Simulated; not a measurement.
Starting geometry of a relaxation of a model of amorphous Li$_{87}$P$_{30}$O$_{105}$N$_{9}$, as a machine-learned potential (CHGNet) left it. It is a model cell: composition and starting density were chosen by hand, and all elements were melted together.

```
CELL_PARAMETERS angstrom
     13.41813     0.00000     0.00000
      0.00000    13.41813     0.00000
      0.00000     0.00000    13.41813
ATOMIC_POSITIONS crystal
  Li 0.18910 0.47876 0.78386
  Li 0.30068 0.49895 0.57760
  Li 0.28027 0.82938 0.01195
  Li 0.52235 0.80577 0.47003
  Li 0.78524 0.33283 0.30327
  Li 0.80294 0.89029 0.29324
  Li 0.30411 0.35355 0.40941
  Li 0.28897 0.44163 0.20966
  Li 0.93459 0.65407 0.63823
  Li 0.92312 0.83305 0.85172
  Li 0.18689 0.13364 0.12361
  Li 0.60094 0.21112 0.99965
  Li 0.21521 0.08168 0.87955
  Li 0.96561 0.83315 0.26055
  Li 0.78851 0.50796 0.29683
  Li 0.17697 0.59091 0.35829
  Li 0.39255 0.00054 0.45351
  Li 0.06434 0.15748 0.95612
  Li 0.07192 0.63821 0.04642
  Li 0.47483 0.09305 0.31683
  Li 0.16681 0.99116 0.36546
  Li 0.76701 0.13256 0.66432
  Li 0.28379 0.18125 0.74862
  Li 0.13535 0.48876 0.96735
  Li 0.81802 0.69320 0.38937
  Li 0.02247 0.45980 0.72158
  Li 0.49226 0.29328 0.81482
  Li 0.17254 0.94048 0.20292
  Li 0.99065 0.11421 0.40245
  Li 0.31569 0.15720 0.52734
  Li 0.58895 0.41658 0.64242
  Li 0.41378 0.92563 0.84175
  Li 0.54156 0.67610 0.10439
  Li 0.12048 0.95181 0.79188
  Li 0.22999 0.28407 0.93949
  Li 0.60210 0.45280 0.86602
  Li 0.42252 0.30455 0.25712
  Li 0.12681 0.78625 0.32805
  Li 0.65069 0.28162 0.44264
  Li 0.48493 0.79822 0.95908
  Li 0.56211 0.63469 0.86183
  Li 0.40939 0.14488 0.15215
  Li 0.86460 0.18504 0.94976
  Li 0.75911 0.35597 0.88329
  Li 0.97364 0.38594 0.95773
  Li 0.08825 0.35449 0.37865
  Li 0.74175 0.67760 0.18689
  Li 0.86503 0.51290 0.06215
  Li 0.83221 0.90158 0.47993
  Li 0.67671 0.81393 0.90222
  Li 0.69064 0.76792 0.56454
  Li 0.58087 0.83900 0.27874
  Li 0.40110 0.63451 0.50200
  Li 0.97256 0.21561 0.60878
  Li 0.01535 0.01140 0.22529
  Li 0.79044 0.12774 0.15936
  Li 0.88659 0.25281 0.77328
  Li 0.79616 0.53848 0.79270
  Li 0.37281 0.59798 0.74105
  Li 0.54122 0.82385 0.74099
  Li 0.08893 0.35768 0.59074
  Li 0.51631 0.07952 0.61965
  Li 0.70255 0.55082 0.52031
  Li 0.06853 0.79916 0.64209
  Li 0.20803 0.69996 0.53840
  Li 0.61223 0.04750 0.21585
  Li 0.35320 0.53888 0.37189
  Li 0.89022 0.71884 0.02321
  Li 0.48890 0.09103 0.80841
  Li 0.49867 0.42263 0.39654
  Li 0.13878 0.61807 0.68950
  Li 0.24974 0.34770 0.64146
  Li 0.63085 0.97013 0.79151
  Li 0.16891 0.97027 0.54481
  Li 0.12074 0.74382 0.88560
  Li 0.12602 0.13514 0.69443
  Li 0.35936 0.71615 0.20172
  Li 0.54038 0.98157 0.97362
  Li 0.64014 0.48952 0.13439
  Li 0.86930 0.01908 0.82725
  Li 0.99816 0.90173 0.41992
  Li 0.44396 0.33959 0.04132
  Li 0.98578 0.70479 0.46036
  Li 0.12846 0.54610 0.53466
  Li 0.71835 0.02174 0.98556
  Li 0.88550 0.28481 0.46352
  Li 0.46603 0.49628 0.22367
  P  0.70746 0.59565 0.96752
  P  0.67964 0.86377 0.09656
  P  0.86931 0.94504 0.06726
  P  0.77715 0.86427 0.69931
  P  0.54530 0.60799 0.67206
  P  0.31787 0.99006 0.67535
  P  0.32811 0.61688 0.04389
  P  0.97222 0.63505 0.23486
  P  0.45687 0.30359 0.57606
  P  0.99424 0.60167 0.86962
  P  0.26530 0.79120 0.75305
  P  0.38158 0.14300 0.95642
  P  0.60000 0.28567 0.20576
  P  0.81066 0.37355 0.63609
  P  0.98931 0.23297 0.18757
  P  0.13769 0.19662 0.48307
  P  0.78411 0.32747 0.11048
  P  0.61611 0.97390 0.44486
  P  0.37275 0.45244 0.90732
  P  0.91926 0.48376 0.47725
  P  0.77603 0.10160 0.38567
  P  0.07044 0.28546 0.81889
  P  0.30227 0.80819 0.39404
  P  0.08077 0.43831 0.19446
  P  0.26458 0.16828 0.31188
  P  0.67662 0.15921 0.82702
  P  0.38377 0.91075 0.21489
  P  0.59067 0.62163 0.34192
  P  0.95797 0.97651 0.65401
  P  0.08044 0.94461 0.00403
  O  0.84759 0.05598 0.03960
  O  0.60032 0.57697 0.00873
  O  0.35450 0.56570 0.14394
  O  0.81566 0.38817 0.74891
  O  0.27356 0.68779 0.70477
  O  0.72161 0.42030 0.58491
  O  0.97407 0.71495 0.89960
  O  0.15317 0.81661 0.76291
  O  0.10090 0.39119 0.85937
  O  0.11906 0.41876 0.09252
  O  0.53464 0.19203 0.22918
  O  0.54870 0.88509 0.86613
  O  0.09151 0.01793 0.91737
  O  0.30923 0.01434 0.56299
  O  0.59554 0.52766 0.74053
  O  0.04905 0.21412 0.09446
  O  0.32016 0.80910 0.85210
  O  0.04592 0.65842 0.31908
  O  0.77867 0.62873 0.05267
  O  0.89191 0.81406 0.38851
  O  0.70392 0.82618 0.20333
  O  0.44637 0.18993 0.56391
  O  0.68760 0.88727 0.46398
  O  0.97935 0.93186 0.75695
  O  0.57448 0.97606 0.33836
  O  0.70264 0.67300 0.88220
  O  0.82905 0.26275 0.60822
  O  0.48486 0.33035 0.68381
  O  0.93214 0.57603 0.77249
  O  0.63812 0.33050 0.30500
  O  0.42623 0.00700 0.71468
  O  0.54163 0.34438 0.50721
  O  0.60661 0.79142 0.04565
  O  0.02751 0.24709 0.47570
  O  0.16243 0.46586 0.64763
  O  0.78534 0.21486 0.39610
  O  0.42929 0.01341 0.20233
  O  0.89769 0.93557 0.17687
  O  0.67919 0.07788 0.45925
  O  0.99407 0.51994 0.19496
  O  0.97252 0.08845 0.65603
  O  0.74048 0.49425 0.92019
  O  0.82536 0.31545 0.00365
  O  0.62368 0.11776 0.72919
  O  0.52831 0.97460 0.51686
  O  0.85516 0.42077 0.40582
  O  0.38893 0.56458 0.95281
  O  0.45725 0.19608 0.02628
  O  0.58803 0.60270 0.22498
  O  0.38826 0.77455 0.45948
  O  0.13746 0.84785 0.99091
  O  0.29320 0.89026 0.14954
  O  0.27487 0.15267 0.00088
  O  0.98737 0.70351 0.14483
  O  0.79191 0.88781 0.81089
  O  0.62094 0.64942 0.59551
  O  0.09554 0.00054 0.10129
  O  0.38793 0.19344 0.85144
  O  0.82293 0.77042 0.65556
  O  0.45247 0.56406 0.61900
  O  0.63935 0.26730 0.85588
  O  0.99522 0.15351 0.26636
  O  0.26321 0.58243 0.47175
  O  0.74910 0.06708 0.28077
  O  0.86262 0.62876 0.26518
  O  0.10718 0.60122 0.83245
  O  0.63424 0.97154 0.09626
  O  0.21045 0.84163 0.45475
  O  0.01436 0.92060 0.57196
  O  0.40894 0.03182 0.94240
  O  0.58772 0.73260 0.36822
  O  0.97848 0.25287 0.88786
  O  0.11669 0.08214 0.46521
  O  0.20553 0.08190 0.26259
  O  0.86481 0.04448 0.42915
  O  0.01958 0.30258 0.71384
  O  0.69067 0.57706 0.38004
  O  0.49881 0.56815 0.38820
  O  0.06725 0.67853 0.57929
  O  0.53171 0.36732 0.15533
  O  0.47706 0.40518 0.90892
  O  0.15657 0.46323 0.27459
  O  0.03017 0.46985 0.45661
  O  0.62584 0.09132 0.91158
  O  0.88001 0.59012 0.49243
  O  0.35127 0.12548 0.37788
  O  0.83563 0.95877 0.63873
  O  0.21688 0.61771 0.02148
  O  0.30924 0.22850 0.22289
  O  0.35749 0.35810 0.54547
  O  0.87264 0.24883 0.17264
  O  0.31337 0.86476 0.67123
  O  0.33956 0.91044 0.33482
  O  0.37856 0.72052 0.04491
  O  0.66665 0.87482 0.67429
  O  0.90957 0.43085 0.58987
  O  0.07516 0.90936 0.30191
  O  0.02304 0.33958 0.23839
  O  0.45668 0.82371 0.21314
  O  0.32981 0.47114 0.80419
  O  0.96143 0.90910 0.99673
  O  0.30707 0.39558 0.98101
  O  0.50493 0.68907 0.74547
  O  0.26877 0.73444 0.31227
  O  0.38151 0.41941 0.31149
  N  0.78291 0.87068 0.02951
  N  0.23182 0.03395 0.73831
  N  0.78116 0.42838 0.16463
  N  0.19797 0.24243 0.38320
  N  0.68842 0.25016 0.12755
  N  0.98127 0.53711 0.96730
  N  0.18597 0.22253 0.58602
  N  0.79273 0.14580 0.81943
  N  0.15673 0.20886 0.82799
```

All values below come from PBE, scalar-relativistic without spin-orbit coupling (plane waves to 420 eV, PAW). Sampling: the zone centre alone; Fermi-Dirac width 0.02 eV; no spin polarisation. The cell may change its volume and shape.

Neighbours within Li-Li 2.86 Å, Li-P 2.61 Å, Li-O 2.66 Å, Li-N 2.68 Å, P-P 2.50 Å, P-O 1.98 Å, P-N 1.90 Å, O-O 1.58 Å, O-N 1.64 Å, N-N 1.70 Å count as bonded. Two cations that share two anions don't count as bonded, nor two that share one unless they lie closer than Li-Li 2.78 Å, Li-P 2.54 Å, P-P 2.29 Å.

### Question
What does the relaxation do?

### Answer
The energy falls by 19 meV/atom in 64 steps, and the largest force component goes from 0.79 to 0.013 eV/Å. Self-consistency was reached. The volume changes by +3.8 %, to 2507.6 Å³ (the energy change holds a step of up to some meV/atom where a fresh plane-wave basis is taken at the new cell). Stress components of up to 0.0 GPa stay. Mean coordination at one set of cut-offs (metal atoms count anions alone where O, N, F or Cl are present): Li 4.14 to 4.03, P 4.03 to 4.00, O 4.14 to 4.07, N 5.00 to 4.89.

### Question
Which 6 atoms move most, and how (Å, apart from the cell's own change and a common shift)?

### Answer

| atom | dx | dy | dz |
|---|---|---|---|
| Li41 | 2.39 | 0.35 | -1.77 |
| Li40 | 1.03 | -0.42 | -1.77 |
| Li4 | -0.68 | -1.89 | -0.38 |
| Li53 | -0.07 | 1.44 | 1.39 |
| Li5 | -0.78 | 0.95 | 0.23 |
| Li23 | 1.13 | -0.43 | -0.22 |
